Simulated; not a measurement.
Zn on the Si site (silicon host)

Level of theory: PBE, PAW (plane waves to 420 eV). A 2×2×2 supercell of 64 sites was used; the energies come from a 2×2×2 shifted sampling of its zone. Site at the start: the Si site. Energies of charged states are corrected for periodic images (point charge plus alignment at distant sites). Dielectric constants: PBE linear response of the host. Host gap at this level: 0.61 eV. Finite-size and sampling errors can reach tenths of an eV here. The semilocal functional narrows the gap, so deep levels can fall outside it. Spin–orbit coupling is left out. Each state is the lowest found from its start.

Formation energies E_f are given with the Fermi level at the valence-band maximum. Chemical conditions: host crystal and elements as references (Δμ(Si) = 0.00 eV, Δμ(Zn) = 0.00 eV; Zn taken from its element, since no compound that bounds it was computed at this level; only phases computed here count, gases as isolated molecules at 0 K). Reference phases: Si: silicon, Zn: hcp Zn.

```json
[
 {"charge": "+1*", "moment (μB)": "1.0", "point group": "–", "largest move off a lattice site (Å)": "0.06", "image correction with alignment (eV)": "–", "E_f, host crystal and elements as references (eV)": "–"},
 {"charge": "0†", "moment (μB)": "not spin-polarised", "point group": "–", "largest move off a lattice site (Å)": "0.07", "image correction with alignment (eV)": "0.00", "E_f, host crystal and elements as references (eV)": "1.82"},
 {"charge": "−1", "moment (μB)": "1.0", "point group": "near C3v", "largest move off a lattice site (Å)": "0.04", "image correction with alignment (eV)": "0.15", "E_f, host crystal and elements as references (eV)": "2.01"},
 {"charge": "−2", "moment (μB)": "not spin-polarised", "point group": "Td", "largest move off a lattice site (Å)": "0.04", "image correction with alignment (eV)": "0.51", "E_f, host crystal and elements as references (eV)": "2.48"}
]
```

* At this level the carrier isn't localised at the defect: at charge +1 holes occupy the valence band. Such a state is shallow or no state of the defect, and this cell gives it no level.

† Not settled in this cell, so no level is given: charge 0: a level filled in part, carriers not clearly localised.

Point groups are those of the whole cell at tolerances of 0.03 and 0.1 Å ("near" where only the looser one holds); none is given for unsettled states.

Transition levels above the valence-band maximum: ε(−1/−2) = 0.47 eV. With a charge missing or unsettled, these needn't be thermodynamic levels.

All states together cost very roughly 2.8 core-hours.
